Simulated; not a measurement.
The parent structure is SnO (space group P4/nmm, No. 129; a = 3.770 Å, c = 4.560 Å; layered, stacked along the Cartesian z axis).

Level of theory: PBEsol-D3(BJ) (PAW; 420 eV plane waves; no spin-orbit coupling).

Base values:

| Property | Result |
|---|---|
| Lattice parameter a | 3.770 Å |

Modification: a hydrostatic pressure of 10 GPa.

Question: How does this affect the lattice parameter a?

Answer: The lattice parameter a shrinks by 0.106 Å (3.770 Å → 3.664 Å).

Load acts through the strain it causes; cell and atoms are relaxed under it. Whether these cells are dynamically stable was not tested. No other phases were tried under pressure. All final runs are without spin polarisation.
